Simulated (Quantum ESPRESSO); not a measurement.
**A series of runs on InN (P6_3mc, 12 atoms in the cell)**

```yaml
crystal:
  lattice:
    - [3.48522, 0.00000, 0.00000]
    - [-1.74261, 3.01829, 0.00000]
    - [0.00000, 0.00000, 17.10183]
  atoms:
    - { symbol: In, position: [0.00000, 0.00000, 0.00000] }
    - { symbol: In, position: [0.00000, 0.00000, 0.50000] }
    - { symbol: In, position: [0.66667, 0.33333, 0.83325] }
    - { symbol: In, position: [0.33333, 0.66667, 0.33325] }
    - { symbol: In, position: [0.66667, 0.33333, 0.16650] }
    - { symbol: In, position: [0.33333, 0.66667, 0.66650] }
    - { symbol: N, position: [0.00000, 0.00000, 0.87460] }
    - { symbol: N, position: [0.00000, 0.00000, 0.37460] }
    - { symbol: N, position: [0.66667, 0.33333, 0.70785] }
    - { symbol: N, position: [0.33333, 0.66667, 0.20785] }
    - { symbol: N, position: [0.66667, 0.33333, 0.04150] }
    - { symbol: N, position: [0.33333, 0.66667, 0.54150] }
```

Base run A: PBE, GBRV 1.5 ultrasoft (PBE) pseudopotentials (Quantum ESPRESSO), self-consistent single point.

Its settings: ecutwfc = 40 Ry; ecutrho = 200 Ry; occupations = smearing; smearing = cold; degauss = 0.0036749 Ry; potentials = {In: in_pbe_v1.4.uspp.F.UPF, N: n_pbe_v1.2.uspp.F.UPF}; K_POINTS = automatic 6 6 1 0 0 0; conv_thr = 1e-09 Ry.

The starting cell was generated: these elements placed on a structure prototype, without a prior relaxation; it need not be a known phase or ordering of this composition. Its lattice was rescaled by a random factor within 2.5 % of one. In the base run, with a pressure of about 8 GPa the cell is away from its equilibrium volume at this level. The run gives no clean gap (levels at the Fermi energy touch, overlap or are partly filled at this smearing), which alone does not show that the compound is a metal. Without a gap this mesh is coarse (it stands for a supercell whose shortest vector is 17 Å).

ΔF is the free energy per atom less that of run A. 

Run A gave: pressure (GPa) 8.46; largest force (eV/Å) 0.107; TS (meV/atom) 0.1.

Runs:
- B: degauss = 0.000146997 Ry
- C: degauss = 0.000734986 Ry
- D: degauss = 0.0018375 Ry
- E: degauss = 0.0073499 Ry
- F: degauss = 0.011025 Ry
- G: degauss = 0.0147 Ry
- H: degauss = 0.02205 Ry
- I: degauss = 0.036749 Ry

Task: What does run I change against A?

Result: The free energy goes up by 7.7 meV/atom, the pressure goes from 8.46 to 8.19 GPa and the largest force goes from 0.107 to 0.097 eV/Å.

Task: What does run H change against A?

Result: The free energy goes up by 2.1 meV/atom, the pressure hardly changes (8.46 to 8.42 GPa) and the largest force moves little (0.107 to 0.105 eV/Å).

```
run  ΔF (meV/atom)  pressure (GPa)  largest force (eV/Å)  TS (meV/atom)
---  -------------  --------------  --------------------  -------------
A             0.00            8.46                 0.107            0.1
B             0.06            8.46                 0.108            0.0
C             0.04            8.46                 0.108            0.0
D             0.03            8.46                 0.108            0.0
E            -0.06            8.46                 0.107            0.0
F             0.31            8.45                 0.104           -1.6
G             0.82            8.45                 0.105           -2.0
H              2.1            8.42                 0.105           -4.7
I              7.7            8.19                 0.097          -23.4
```

Left out of this page: 1 run of the series unsound by tests on forces, stress, charge or solver warnings.
